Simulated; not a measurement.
Mo: strain along the normal

Mo (bcc, Im-3m, 15.794 Å³/atom at rest) under an equal strain ε in the (001) plane with the normal axis free, as in a coherent film. PBE in a plane-wave DFT program (PAW, default set), 420 eV, 29×29×29 Γ-centred mesh, Fermi-Dirac smearing 0.10 eV; ions are relaxed within the symmetry of each cell.

Here s stands for strain and y for normal strain.

```csv
strain (%),normal strain (%)
-1.50,1.10
-1.00,0.72
-0.50,0.35
0.00,0.00
0.50,-0.34
1.00,-0.68
1.50,-1.01
3.00,?
```

Using a straight line, estimate the missing y at s = 3.00 from the other rows, showing the fit.

Means: s 0, y 0.020. About the means, the sum of products is -4.9100 and the sum of squares of s is 7.0000; the slope is their ratio. Least squares gives y = 0.020 - 0.7014·s. Residuals (row less fit): 0.028, -0.001, -0.021, -0.020, -0.009, 0.001, 0.022; standard error 0.021 (degrees of freedom: 5). The slope, -0.70 ± 0.01, is the elastic response of the normal axis, −2C12/C11 for this plane. At the withheld row, y = 0.020 - 0.7014 × 3.0 = -2.084%. The calculation gives -1.97%, 0.114% above the prediction (3.7 % of the range of y in the table). The row lies outside the fitted rows, so this is an extrapolation. From the scatter of the fitted rows alone, a prediction at this place has a standard error of 0.033%, so the miss is 3.5 times that.

One order more, fitted to all 13 runs of the series, follows each within 0.02, so the miss is the next term of a smooth law. In a metal these values are sensitive to mesh and smearing; energies are taken to zero smearing, stresses follow the free energy. Rows are the converged runs of the series near zero and its far end; series whose fitted rows scatter by over a few per cent of the range, as at a crossing or softening among them, aren't shown in this form. Most that stay on the fit to the last digits aren't either.
